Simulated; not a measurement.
A zone-centre phonon calculation of CaSi₂Ni₂ (I4/mmm, 5 atoms in the cell) with the program.

Method: LDA (PW92), PAW files made with PBE (plane waves).

```xyz
5
Lattice="-1.9814 1.9814 4.8205 1.9814 -1.9814 4.8205 1.9814 1.9814 -4.8205" Properties=species:S:1:pos:R:3 pbc="T T T"
Ca     0.0000     0.0000     0.0000
Si     0.0000     0.0000     6.0804
Si     0.0000     0.0000     3.5606
Ni     0.0000     1.9814     2.4102
Ni     1.9814     0.0000     2.4102
```

Reference input (self-consistent single point, DFT, PBEsol, plane waves, PAW files made with PBE): kpoints.mp_grid.grid = 9 9 9; hamiltonian.xc = pbesol; hamiltonian.pseudopotentials = {kind: paw} (the program's default PAW files); scf.occupations.method = gaussian; scf.occupations.width = 0.01 Ry. This run's input differs from it in these lines:

Input:
```diff
@@ -14,3 +14,3 @@
 hamiltonian:
-  xc: pbesol
+  xc: lda
   pseudopotentials: { kind: paw }
@@ -18,6 +18,4 @@
   occupations: { method: gaussian, width: 0.01 Ry }
-output:
-  forces: true
-  eigenvalues: true
-  stress: true
+phonons:
+  method: dfpt
```

The program printed (abridged):

```
SCF iter   1: F=—  HF=-14540.967230 eV  |F-HF|=—  |Δ(HF+E_count)|=         —  Δρ=6.65e-2  dr2=2.61e0  ethr=3.10e-3  ⟨swp⟩=7.2  Hψ=19393  notcnv=0
all-band conjugate gradients solve this SCF's bands
preconditioner: auto → Kerker (q_TF=auto, 2.579 Å⁻¹)
SCF iter   2: F=—  HF=-14540.443882 eV  |F-HF|=—  |Δ(HF+E_count)|=   5.23e-1  Δρ=2.01e-2  dr2=3.47e-1  ethr=3.10e-3  ⟨swp⟩=3.8  Hψ=7966  notcnv=0  defer=107
   [... lines left out ...]
SCF iter   9: F=—  HF=-14540.307192 eV  |F-HF|=—  |Δ(HF+E_count)|=   3.14e-8  Δρ=4.64e-6  dr2=1.44e-8  ethr=2.54e-10  ⟨swp⟩=2.0  Hψ=6985  notcnv=0  defer=107
SCF iter  10: F=—  HF=-14540.307192 eV  |F-HF|=—  |Δ(HF+E_count)|=   3.89e-9  Δρ=1.39e-6  dr2=2.79e-9  ethr=2.67e-11  ⟨swp⟩=2.5  Hψ=7178  notcnv=0  defer=107
SCF iter  11: F=—  HF=-14540.307192 eV  |F-HF|=—  |Δ(HF+E_count)|=  5.55e-10  Δρ=3.67e-7  dr2=1.41e-10  ethr=5.17e-12  ⟨swp⟩=2.2  Hψ=5625  notcnv=0  defer=107
SCF iter  12: F=-14540.307192 eV  HF=-14540.307192 eV  |F-HF|=9.09e-12  |Δ(HF+E_count)|=  2.55e-11  Δρ=7.95e-8  dr2=3.48e-12  ethr=1.00e-12  ⟨swp⟩=9.4  Hψ=22467  notcnv=0
SCF 1 converged in 12 iterations: F = -14540.307192 eV  dr2 = 3.48e-12
DFPT response loops at Γ: preconditioner auto → Kerker (q_TF=auto, 2.579 Å⁻¹) (partly filled bands, converged f_vac=0.000) …
WARN: q = [0.0000, 0.0000, 0.0000]: the response loops show signs that the electronic state is unstable, or barely stable, against a charge, spin or orbital …
Free energy (F): -14540.307192 eV
Internal energy: -14540.280641 eV  (E = F + TS)
E sigma→0 (E₀):  -14540.293916 eV
Entropy (-TS):   -0.026551 eV (-5.310 meV/atom)
Fermi energy:    11.467111 eV
   [... lines left out ...]
  ASR residual: 9.899e-5 → 0.000e0 eV/Å²; symmetrization residual: 8.377e-6 eV/Å²
  ASR residual per site (eV/Å²): 3.18e-5 9.90e-5 9.90e-5 3.73e-5 3.73e-5
  Γ frequencies (cm⁻¹): 0.00 0.00 0.00 137.81 137.81 185.56 191.17 191.17 200.30 317.17 336.15 341.00 341.00 341.75 341.75
  non-analytic LO–TO correction: not included (Born effective charges unavailable; polar crystals: no LO–TO splitting at Γ)
```

The run converged in 12 iterations. 

Summary of the result:
* **Free energy E − TS (on the zero of these files)**: -14540.3072 eV
* **Fermi level (on the code's own zero)**: 11.47 eV
* **Zone-centre frequencies (cm⁻¹; negative means imaginary)**: 0, 0, 0, 138, 138, 186, 191, 191, 200, 317, 336, 341, 341, 342, 342

The starting cell comes from a database of computed structures (which also holds hypothetical and non-ambient phases and stackings), without a prior relaxation at this level. Its lattice was rescaled by a random factor within 2.5 % of one. Spin polarisation is off, and the program warns that the electronic state may be unstable or barely stable, so the frequencies hold only for this non-magnetic state.

Cost on one core of a shared machine: roughly 7 min.
